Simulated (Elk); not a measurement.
**Short convergence ladders for BAs (R3m, 2 atoms in the cell)**

```yaml
crystal:
  lattice:
    - [0.00000, 2.38283, 2.38283]
    - [2.38283, 0.00000, 2.38283]
    - [2.38283, 2.38283, 0.00000]
  atoms:
    - { symbol: B, position: [0.00606, 0.00606, 0.00606] }
    - { symbol: As, position: [0.25000, 0.25000, 0.25000] }
```

Base method: PBE, all-electron FP-LAPW, Elk's shipped species files, APW+lo basis with extra local orbitals (Elk 10.2.4).

Base settings: xctype = 20; rgkmax = 8; stype = 3; swidth = 0.000734986 Ha; ngridk = 3 3 3; gmaxvr = 16 1/bohr; nxlo = 2; lorbcnd = true; lmaxi = 3.

**The setting gmaxvr**

The mesh stays at the base's, so the ladder's end is converged at best in this setting alone.

Only quantities that move along the ladder and can be compared are tabulated; the gap is left out on so coarse a mesh.

```tsv
gmaxvr	free energy less the last step's (meV/atom)
8 1/bohr	-7.82
10 1/bohr	0.41
12 1/bohr	0.44
14 1/bohr	0.17
16 1/bohr	0.14
20 1/bohr	0.06
24 1/bohr	0.00
```

Elk raises gmaxvr to at least twice the plane-wave cutoff of the basis, which at this rgkmax lies above 8 1/bohr, so the first row asked for 8 1/bohr but ran at a somewhat higher value.

Coarsest gmaxvr that holds the free energy within 0.5 meV/atom of the last step, with all finer ones: 10 1/bohr; the step before is off by 7.8 meV/atom.

**The setting lmaxo**

The mesh stays at the base's, so the ladder's end is converged at best in this setting alone.

Only quantities that move along the ladder and can be compared are tabulated; the gap is left out on so coarse a mesh.

```tsv
lmaxo	free energy less the last step's (meV/atom)
3	23.80
4	5.00
5	-1.36
7	-0.70
8	0.00
```

State of the free energy at the end of the ladder: still drifting one way, by 1.4 meV/atom over the last two steps, so the last step is no safe reference.

On the base run: the starting cell has typed, rounded lattice constants, without a prior relaxation at this level. Its lattice was rescaled by up to half a per cent. One atom was moved a little off its site on purpose. Values depend on the basis (sphere radii, cutoffs, local orbitals), which need not be converged.
